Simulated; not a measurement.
Start from HfO2 (space group P4_2/nmc, No. 137; a = 3.568 Å, c = 5.167 Å).

It is then changed as follows: a hydrostatic pressure of 50 GPa.

Levels (PAW, earlier PAW set): PBEsol (420 eV, no SOC); r2SCAN (500 eV, no spin-orbit coupling); HSE06 (420 eV, no spin-orbit coupling); PBEsol+SOC (600 eV, with spin-orbit coupling).

One geometry, relaxed with PBEsol, under each level. Under this load the tetragonal distortion almost vanishes: the cell (a = 3.404 Å, c = 4.814 Å) is nearly cubic fluorite, described in the tetragonal cell, which is why the conduction levels at Γ and M nearly coincide:

```csv
level,band gap,lowest conduction level above the VBM at special points,electron mass,pressure
PBEsol,4.00 eV,Γ 4.00 eV; M 4.00 eV; X 4.58 eV; Z 4.97 eV,"0.96 mₑ along c, 0.65 mₑ across (at Γ)",49.99 GPa
r2SCAN,4.69 eV,Γ 4.69 eV; M 4.69 eV; X 5.22 eV; Z 5.65 eV,–,55.05 GPa
HSE06,5.83 eV,Γ 5.83 eV; M 5.83 eV; X 6.43 eV,–,–
PBEsol+SOC,4.00 eV,Γ 4.00 eV; M 4.01 eV; X 4.58 eV; Z 4.97 eV,"0.97 mₑ along c, 0.65 mₑ across (at Γ)",–
```

Single points use the geometry relaxed with PBEsol. Their cutoffs differ, which shifts pressures a little. The spin-orbit shifts are approximate. Here spin-orbit coupling leaves the PBEsol gap at 4.00 eV. Load acts through the strain it causes; cell and atoms are relaxed under it. Effective masses come from finite differences of ±0.01 Å⁻¹. Whether these cells are dynamically stable was not tested. No other phases were tried under pressure. This is not the structure that HfO2 has at room temperature and ambient pressure.
